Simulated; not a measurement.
O interstitial in fcc Al. Calculation: PBE, PAW (plane waves to 420 eV).

Input:

Input:
```yaml
crystal:
  lattice:
    - [12.12587784, 0.0, 0.0]
    - [0.0, 12.12587784, 0.0]
    - [0.0, 0.0, 12.12587784]
  atoms:
    - { symbol: Al, position: [0.0002398004, 0.0002398004, -0.0013808434] }
    - { symbol: Al, position: [-0.0069459464, 0.173612613, 0.1597207203] }
    - { symbol: Al, position: [0.173612613, -0.0069459464, 0.1597207203] }
    - { symbol: Al, position: [0.1664268663, 0.1664268663, -0.0013808434] }
    - { symbol: Al, position: [-0.0069459464, -0.0069459464, 0.3402792797] }
    - { symbol: Al, position: [0.0002398004, 0.1664268663, 0.5013808434] }
    - { symbol: Al, position: [0.1664268663, 0.0002398004, 0.5013808434] }
    - { symbol: Al, position: [0.173612613, 0.173612613, 0.3402792797] }
    - { symbol: Al, position: [-0.0003145721, -0.0003145721, 0.6673506561] }
    - { symbol: Al, position: [-0.0003145721, 0.1669812388, 0.8326493439] }
    - { symbol: Al, position: [0.1669812388, -0.0003145721, 0.8326493439] }
    - { symbol: Al, position: [0.1669812388, 0.1669812388, 0.6673506561] }
    - { symbol: Al, position: [-0.0008140091, 0.3354202534, -0.00208692] }
    - { symbol: Al, position: [-0.0003145721, 0.5006839895, 0.1663520945] }
    - { symbol: Al, position: [0.1664268663, 0.3347141767, 0.166906467] }
    - { symbol: Al, position: [0.1665531558, 0.4998213311, -0.0000088655] }
    - { symbol: Al, position: [0.0002398004, 0.3347141767, 0.333093533] }
    - { symbol: Al, position: [0.0001135109, 0.4998213311, 0.5000088655] }
    - { symbol: Al, position: [0.1674806758, 0.3354202534, 0.50208692] }
    - { symbol: Al, position: [0.1669812388, 0.5006839895, 0.3336479055] }
    - { symbol: Al, position: [0.0001135109, 0.3333421989, 0.6664879977] }
    - { symbol: Al, position: [-0.0001392541, 0.5004339378, 0.8328993955] }
    - { symbol: Al, position: [0.1665531558, 0.3333421989, 0.8335120023] }
    - { symbol: Al, position: [0.1668059208, 0.5004339378, 0.6671006045] }
    - { symbol: Al, position: [0.0001135109, 0.6668453356, -0.0000088655] }
    - { symbol: Al, position: [0.0002398004, 0.83195249, 0.166906467] }
    - { symbol: Al, position: [0.1669812388, 0.6659826772, 0.1663520945] }
    - { symbol: Al, position: [0.1674806758, 0.8312464133, -0.00208692] }
    - { symbol: Al, position: [-0.0003145721, 0.6659826772, 0.3336479055] }
    - { symbol: Al, position: [-0.0008140091, 0.8312464133, 0.50208692] }
    - { symbol: Al, position: [0.1665531558, 0.6668453356, 0.5000088655] }
    - { symbol: Al, position: [0.1664268663, 0.83195249, 0.333093533] }
    - { symbol: Al, position: [-0.0001392541, 0.6662327289, 0.6671006045] }
    - { symbol: Al, position: [0.0001135109, 0.8333244678, 0.8335120023] }
    - { symbol: Al, position: [0.1668059208, 0.6662327289, 0.8328993955] }
    - { symbol: Al, position: [0.1665531558, 0.8333244678, 0.6664879977] }
    - { symbol: Al, position: [0.3354202534, -0.0008140091, -0.00208692] }
    - { symbol: Al, position: [0.3347141767, 0.1664268663, 0.166906467] }
    - { symbol: Al, position: [0.5006839895, -0.0003145721, 0.1663520945] }
    - { symbol: Al, position: [0.4998213311, 0.1665531558, -0.0000088655] }
    - { symbol: Al, position: [0.3347141767, 0.0002398004, 0.333093533] }
    - { symbol: Al, position: [0.3354202534, 0.1674806758, 0.50208692] }
    - { symbol: Al, position: [0.4998213311, 0.0001135109, 0.5000088655] }
    - { symbol: Al, position: [0.5006839895, 0.1669812388, 0.3336479055] }
    - { symbol: Al, position: [0.3333421989, 0.0001135109, 0.6664879977] }
    - { symbol: Al, position: [0.3333421989, 0.1665531558, 0.8335120023] }
    - { symbol: Al, position: [0.5004339378, -0.0001392541, 0.8328993955] }
    - { symbol: Al, position: [0.5004339378, 0.1668059208, 0.6671006045] }
    - { symbol: Al, position: [0.3327725143, 0.3327725143, 0.000560819] }
    - { symbol: Al, position: [0.3333421989, 0.4998213311, 0.1667801775] }
    - { symbol: Al, position: [0.4998213311, 0.3333421989, 0.1667801775] }
    - { symbol: Al, position: [0.4997249633, 0.4997249633, 0.0002116187] }
    - { symbol: Al, position: [0.3354202534, 0.3354202534, 0.3341473424] }
    - { symbol: Al, position: [0.3339214307, 0.5006180668, 0.5005880974] }
    - { symbol: Al, position: [0.5006180668, 0.3339214307, 0.5005880974] }
    - { symbol: Al, position: [0.5004339378, 0.5004339378, 0.3334725875] }
    - { symbol: Al, position: [0.3339214307, 0.3339214307, 0.6672847335] }
    - { symbol: Al, position: [0.3331217146, 0.4997249633, 0.83360837] }
    - { symbol: Al, position: [0.4997249633, 0.3331217146, 0.83360837] }
    - { symbol: Al, position: [0.5000676686, 0.5000676686, 0.6667343352] }
    - { symbol: Al, position: [0.3339214307, 0.6660485999, -0.0005880974] }
    - { symbol: Al, position: [0.3354202534, 0.8312464133, 0.1658526576] }
    - { symbol: Al, position: [0.5004339378, 0.6662327289, 0.1665274125] }
    - { symbol: Al, position: [0.5006180668, 0.8327452359, -0.0005880974] }
    - { symbol: Al, position: [0.3333421989, 0.6668453356, 0.3332198225] }
    - { symbol: Al, position: [0.3327725143, 0.8338941524, 0.499439181] }
    - { symbol: Al, position: [0.4997249633, 0.6669417034, 0.4997883813] }
    - { symbol: Al, position: [0.4998213311, 0.8333244678, 0.3332198225] }
    - { symbol: Al, position: [0.3331217146, 0.6669417034, 0.66639163] }
    - { symbol: Al, position: [0.3339214307, 0.8327452359, 0.8327152665] }
    - { symbol: Al, position: [0.5000676686, 0.6665989981, 0.8332656648] }
    - { symbol: Al, position: [0.4997249633, 0.8335449521, 0.66639163] }
    - { symbol: Al, position: [0.6668453356, 0.0001135109, -0.0000088655] }
    - { symbol: Al, position: [0.6659826772, 0.1669812388, 0.1663520945] }
    - { symbol: Al, position: [0.83195249, 0.0002398004, 0.166906467] }
    - { symbol: Al, position: [0.8312464133, 0.1674806758, -0.00208692] }
    - { symbol: Al, position: [0.6659826772, -0.0003145721, 0.3336479055] }
    - { symbol: Al, position: [0.6668453356, 0.1665531558, 0.5000088655] }
    - { symbol: Al, position: [0.8312464133, -0.0008140091, 0.50208692] }
    - { symbol: Al, position: [0.83195249, 0.1664268663, 0.333093533] }
    - { symbol: Al, position: [0.6662327289, -0.0001392541, 0.6671006045] }
    - { symbol: Al, position: [0.6662327289, 0.1668059208, 0.8328993955] }
    - { symbol: Al, position: [0.8333244678, 0.0001135109, 0.8335120023] }
    - { symbol: Al, position: [0.8333244678, 0.1665531558, 0.6664879977] }
    - { symbol: Al, position: [0.6660485999, 0.3339214307, -0.0005880974] }
    - { symbol: Al, position: [0.6662327289, 0.5004339378, 0.1665274125] }
    - { symbol: Al, position: [0.8312464133, 0.3354202534, 0.1658526576] }
    - { symbol: Al, position: [0.8327452359, 0.5006180668, -0.0005880974] }
    - { symbol: Al, position: [0.6668453356, 0.3333421989, 0.3332198225] }
    - { symbol: Al, position: [0.6669417034, 0.4997249633, 0.4997883813] }
    - { symbol: Al, position: [0.8338941524, 0.3327725143, 0.499439181] }
    - { symbol: Al, position: [0.8333244678, 0.4998213311, 0.3332198225] }
    - { symbol: Al, position: [0.6669417034, 0.3331217146, 0.66639163] }
    - { symbol: Al, position: [0.6665989981, 0.5000676686, 0.8332656648] }
    - { symbol: Al, position: [0.8327452359, 0.3339214307, 0.8327152665] }
    - { symbol: Al, position: [0.8335449521, 0.4997249633, 0.66639163] }
    - { symbol: Al, position: [0.6669417034, 0.6669417034, 0.0002116187] }
    - { symbol: Al, position: [0.6668453356, 0.8333244678, 0.1667801775] }
    - { symbol: Al, position: [0.8333244678, 0.6668453356, 0.1667801775] }
    - { symbol: Al, position: [0.8338941524, 0.8338941524, 0.000560819] }
    - { symbol: Al, position: [0.6662327289, 0.6662327289, 0.3334725875] }
    - { symbol: Al, position: [0.6660485999, 0.8327452359, 0.5005880974] }
    - { symbol: Al, position: [0.8327452359, 0.6660485999, 0.5005880974] }
    - { symbol: Al, position: [0.8312464133, 0.8312464133, 0.3341473424] }
    - { symbol: Al, position: [0.6665989981, 0.6665989981, 0.6667343352] }
    - { symbol: Al, position: [0.6669417034, 0.8335449521, 0.83360837] }
    - { symbol: Al, position: [0.8335449521, 0.6669417034, 0.83360837] }
    - { symbol: Al, position: [0.8327452359, 0.8327452359, 0.6672847335] }
    - { symbol: O, position: [0.0833333333, 0.0833333333, 0.25] }
  host:
    repeats: [3, 3, 3]
    atoms:
      - { symbol: Al, position: [0.0, 0.0, 0.0] }
      - { symbol: Al, position: [0.0, 0.5, 0.5] }
      - { symbol: Al, position: [0.5, 0.0, 0.5] }
      - { symbol: Al, position: [0.5, 0.5, 0.0] }
basis:
  ecutwfc: 420
  ecutrho_ratio: 4
  xc_grid: 2
kpoints:
  mp_grid: { grid: [4, 4, 4], shift: [0.5, 0.5, 0.5] }
hamiltonian:
  xc: pbe
  dispersion: none
  pseudopotentials: { kind: paw }
scf:
  n_extra_bands: 43
  occupations: { method: fermi_dirac, width: 0.05 }
checkpoint:
  read: qp0m0.run
  write: qp0m0.mesh.run
  write_every: 1000
  write_wavefunctions: false
output:
  forces: true
  eigenvalues: true
  eigenstates:
    kpoints:
      - [0.0, 0.0, 0.0]
    e_range: [-1.0, 1.0]
    localisation: true
```

Output (later SCF tables left out, long numbers rounded):

```
WARN dft: RAYON_NUM_THREADS=8 ignored (pool sized by the plan → 8); use --threads N
Pseudopotentials: kind: paw
Pseudopotential: Al, paw, valence charge 3
Pseudopotential: O, paw, valence charge 6
Functional definition: PBE
Crystal: 109 atoms, lattice volume = 1782.952 Å³
Basis set: ecut = 420 eV, 34889 PW (Γ), exchange–correlation on 180×180×180 points (8 copies of the dense FFT grid, shifted against one another)
Bands: 208, of which v1, the nominal top of the filled ones, is band 165 counted from 1 (164 counted from 0)
Symmetry: 24 space group operations
Space group: P-43m (ITA 215), of the structure as read, at distance tolerance 1.2e-4 Å
k-points: 4 of 64 (time reversal used)
Initial density: read from a saved state, or passed on in memory by an earlier SCF of this step, an earlier step, the calling program or the single point that …
Stability of the state it starts from, as read at its close in the unpolarized treatment …
Initial wavefunctions: pseudopotential atomic-orbital guess
Eigensolver: davidson
Functional: x = pbe(κ = 0.804, μ = 0.219515), c = pbe(β = 0.066725)
iter 1 solved again at ethr=1.34e-7 eV; its pass at ethr=3.10e-3 eV (dr2=4.43e-4 eV) is discarded
SCF iter   1: F=—  HF=-58618.686253 eV  |F-HF|=—  |Δ(HF+E_count)|=         —  Δρ=1.04e-6  dr2=9.17e-8  ethr=1.34e-7  ⟨swp⟩=4.0  Hψ=6565  notcnv=0
all-band conjugate gradients solve this SCF's bands
preconditioner: auto → Kerker (q_TF=auto, 2.060 Å⁻¹)
SCF iter   2: F=—  HF=-58618.686624 eV  |F-HF|=—  |Δ(HF+E_count)|=   3.71e-4  Δρ=6.40e-7  dr2=2.71e-8  ethr=2.78e-11  ⟨swp⟩=13.0  Hψ=3779  notcnv=0
SCF iter   3: F=-58618.686624 eV  HF=-58618.686624 eV  |F-HF|=1.16e-10  |Δ(HF+E_count)|=   3.23e-9  Δρ=9.14e-8  dr2=2.27e-10  ethr=8.21e-12  ⟨swp⟩=1.8  Hψ=2065  notcnv=0
SCF 1 converged in 3 iterations: F = -58618.686624 eV  dr2 = 2.27e-10
NSCF: frozen V_eff on 1 k-points
SCF converged after 3 iterations
Free energy (F): -58618.686624 eV
Harris-Foulkes:  -58618.686624 eV  (|F-HF|=1.16e-10)
Internal energy: -58618.285130 eV  (E = F + TS)
E sigma→0 (E₀):  -58618.485877 eV
Entropy (-TS):   -0.401494 eV (-3.683 meV/atom)
Fermi energy:    8.028973 eV
--- Per-component energies (eV) ---
  E_band       = 1128.945231
  E_kinetic    = 2644.685788
  E_local      = 371.075842  (includes V_loc(G=0)·N_el)
  E_nonlocal   = 1161.486153
  E_hartree    = 304.541692
  E_xc         = -4367.802738
  E_vxc        = -3225.593422  (∫ρ·V_xc dr)
  E_paw        = -50631.257349  (= ΣΔE_a)
  E_vpaw       = -431.794909  (= ΣTr[D̂ρ^β])
  E_aug_tail   = 0.002243  (compensation charges beyond the density's cutoff)
  E_ewald      = -8101.016761
  E_smearing   = -0.401494  (= −TS)
  E_closure    = 0.000000  (closes the sum)
  Σ components = -58618.686624   (vs F -58618.686624, Δ=0.00e0)
  [band-id]    e_kinetic+e_local+e_nonlocal+2·e_hartree+e_vxc+e_vpaw+e_augmentation_tail = 1128.945079   (vs E_band 1128.945231, Δ=-1.52e-4)
--- Forces (eV/Å), atoms counted from 1 ---
  atom   1  Al    -0.00086224    -0.00086224    -0.00229002
  atom   2  Al    -0.00029072     0.00029072    -0.00029072
  atom   3  Al     0.00029072    -0.00029072    -0.00029072
  atom   4  Al     0.00086224     0.00086224    -0.00229002
  atom   5  Al    -0.00029072    -0.00029072     0.00029072
  atom   6  Al    -0.00086224     0.00086224     0.00229002
  atom   7  Al     0.00086224    -0.00086224     0.00229002
  atom   8  Al     0.00029072     0.00029072     0.00029072
  atom   9  Al    -0.00003132    -0.00003132     0.00040702
  atom  10  Al    -0.00003132     0.00003132    -0.00040702
  atom  11  Al     0.00003132    -0.00003132    -0.00040702
  atom  12  Al     0.00003132     0.00003132     0.00040702
  atom  13  Al    -0.00072137    -0.00009259     0.00009259
  atom  14  Al    -0.00003132     0.00040702    -0.00003132
  atom  15  Al     0.00086224     0.00229002    -0.00086224
  atom  16  Al    -0.00021853    -0.00023271     0.00004822
  atom  17  Al    -0.00086224     0.00229002     0.00086224
  atom  18  Al     0.00021853    -0.00023271    -0.00004822
  atom  19  Al     0.00072137    -0.00009259    -0.00009259
  atom  20  Al     0.00003132     0.00040702     0.00003132
  atom  21  Al     0.00021853    -0.00004822    -0.00023271
  atom  22  Al    -0.00030342     0.00020544    -0.00020544
  atom  23  Al    -0.00021853    -0.00004822     0.00023271
  atom  24  Al     0.00030342     0.00020544     0.00020544
  atom  25  Al     0.00021853     0.00023271     0.00004822
  atom  26  Al    -0.00086224    -0.00229002    -0.00086224
  atom  27  Al     0.00003132    -0.00040702    -0.00003132
  atom  28  Al     0.00072137     0.00009259     0.00009259
  atom  29  Al    -0.00003132    -0.00040702     0.00003132
  atom  30  Al    -0.00072137     0.00009259    -0.00009259
  atom  31  Al    -0.00021853     0.00023271    -0.00004822
  atom  32  Al     0.00086224    -0.00229002     0.00086224
  atom  33  Al    -0.00030342    -0.00020544     0.00020544
  atom  34  Al     0.00021853     0.00004822     0.00023271
  atom  35  Al     0.00030342    -0.00020544    -0.00020544
  atom  36  Al    -0.00021853     0.00004822    -0.00023271
  atom  37  Al    -0.00009259    -0.00072137     0.00009259
  atom  38  Al     0.00229002     0.00086224    -0.00086224
  atom  39  Al     0.00040702    -0.00003132    -0.00003132
  atom  40  Al    -0.00023271    -0.00021853     0.00004822
  atom  41  Al     0.00229002    -0.00086224     0.00086224
  atom  42  Al    -0.00009259     0.00072137    -0.00009259
  atom  43  Al    -0.00023271     0.00021853    -0.00004822
  atom  44  Al     0.00040702     0.00003132     0.00003132
  atom  45  Al    -0.00004822     0.00021853    -0.00023271
  atom  46  Al    -0.00004822    -0.00021853     0.00023271
  atom  47  Al     0.00020544    -0.00030342    -0.00020544
  atom  48  Al     0.00020544     0.00030342     0.00020544
  atom  49  Al     0.00041239     0.00041239    -0.00041239
  atom  50  Al    -0.00004822    -0.00023271     0.00021853
  atom  51  Al    -0.00023271    -0.00004822     0.00021853
  atom  52  Al    -0.00011207    -0.00011207     0.00034440
  atom  53  Al    -0.00009259    -0.00009259     0.00072137
  atom  54  Al    -0.00005149     0.00003228    -0.00005149
  atom  55  Al     0.00003228    -0.00005149    -0.00005149
  atom  56  Al     0.00020544     0.00020544     0.00030342
  atom  57  Al    -0.00005149    -0.00005149     0.00003228
  atom  58  Al    -0.00034440    -0.00011207     0.00011207
  atom  59  Al    -0.00011207    -0.00034440     0.00011207
  atom  60  Al    -0.00063563    -0.00063563    -0.00063563
  atom  61  Al    -0.00005149    -0.00003228     0.00005149
  atom  62  Al    -0.00009259     0.00009259    -0.00072137
  atom  63  Al     0.00020544    -0.00020544    -0.00030342
  atom  64  Al     0.00003228     0.00005149     0.00005149
  atom  65  Al    -0.00004822     0.00023271    -0.00021853
  atom  66  Al     0.00041239    -0.00041239     0.00041239
  atom  67  Al    -0.00011207     0.00011207    -0.00034440
  atom  68  Al    -0.00023271     0.00004822    -0.00021853
  atom  69  Al    -0.00034440     0.00011207    -0.00011207
  atom  70  Al    -0.00005149     0.00005149    -0.00003228
  atom  71  Al    -0.00063563     0.00063563     0.00063563
  atom  72  Al    -0.00011207     0.00034440    -0.00011207
  atom  73  Al     0.00023271     0.00021853     0.00004822
  atom  74  Al    -0.00040702     0.00003132    -0.00003132
  atom  75  Al    -0.00229002    -0.00086224    -0.00086224
  atom  76  Al     0.00009259     0.00072137     0.00009259
  atom  77  Al    -0.00040702    -0.00003132     0.00003132
  atom  78  Al     0.00023271    -0.00021853    -0.00004822
  atom  79  Al     0.00009259    -0.00072137    -0.00009259
  atom  80  Al    -0.00229002     0.00086224     0.00086224
  atom  81  Al    -0.00020544    -0.00030342     0.00020544
  atom  82  Al    -0.00020544     0.00030342    -0.00020544
  atom  83  Al     0.00004822     0.00021853     0.00023271
  atom  84  Al     0.00004822    -0.00021853    -0.00023271
  atom  85  Al    -0.00003228    -0.00005149     0.00005149
  atom  86  Al    -0.00020544     0.00020544    -0.00030342
  atom  87  Al     0.00009259    -0.00009259    -0.00072137
  atom  88  Al     0.00005149     0.00003228     0.00005149
  atom  89  Al     0.00023271    -0.00004822    -0.00021853
  atom  90  Al     0.00011207    -0.00011207    -0.00034440
  atom  91  Al    -0.00041239     0.00041239     0.00041239
  atom  92  Al     0.00004822    -0.00023271    -0.00021853
  atom  93  Al     0.00011207    -0.00034440    -0.00011207
  atom  94  Al     0.00063563    -0.00063563     0.00063563
  atom  95  Al     0.00005149    -0.00005149    -0.00003228
  atom  96  Al     0.00034440    -0.00011207    -0.00011207
  atom  97  Al     0.00011207     0.00011207     0.00034440
  atom  98  Al     0.00023271     0.00004822     0.00021853
  atom  99  Al     0.00004822     0.00023271     0.00021853
  atom 100  Al    -0.00041239    -0.00041239    -0.00041239
  atom 101  Al    -0.00020544    -0.00020544     0.00030342
  atom 102  Al    -0.00003228     0.00005149    -0.00005149
  atom 103  Al     0.00005149    -0.00003228    -0.00005149
  atom 104  Al     0.00009259     0.00009259     0.00072137
  atom 105  Al     0.00063563     0.00063563    -0.00063563
  atom 106  Al     0.00011207     0.00034440     0.00011207
  atom 107  Al     0.00034440     0.00011207     0.00011207
  atom 108  Al     0.00005149     0.00005149     0.00003228
  atom 109  O     -0.00000000    -0.00000000     0.00000000
  max |Σ_I F_I| component: 1.84e-17 eV/Å
--- Band table (eV) ---
  k-point 0: bands = [bands 154 to 175 of 208] ["7.4325", "7.4325", "7.5507", "7.5507", "7.6657", "7.8057", "7.8057", "7.8129", "7.8744", "7.8744", "8.0098", "8.0705", "8.0705", "8.1206", "8.1369", "8.1369", "8.1383", "8.1872", "8.1872", "8.2887", "8.3370", "8.3370"]
  k-point 1: bands = [bands 154 to 175 of 208] ["7.4516", "7.5091", "7.5499", "7.5905", "7.6375", "7.7162", "7.7277", "7.8074", "7.9009", "7.9123", "7.9295", "7.9396", "7.9854", "8.0135", "8.0343", "8.0553", "8.1112", "8.1301", "8.1350", "8.1452", "8.1937", "8.2254"]
  k-point 2: bands = [bands 154 to 175 of 208] ["7.3205", "7.3422", "7.3870", "7.4880", "7.5606", "7.5692", "7.5845", "7.6649", "7.9109", "7.9714", "7.9816", "8.0889", "8.2126", "8.2478", "8.2574", "8.2760", "8.3086", "8.3463", "8.4619", "8.4897", "8.4906", "8.5060"]
  k-point 3: bands = [bands 154 to 175 of 208] ["7.5051", "7.6119", "7.8602", "7.8602", "7.8722", "7.8732", "7.8732", "7.9258", "7.9592", "7.9592", "8.1192", "8.1500", "8.1500", "8.2748", "8.3713", "8.3713", "8.4219", "8.5047", "8.5165", "8.5165", "8.5729", "8.5729"]
```
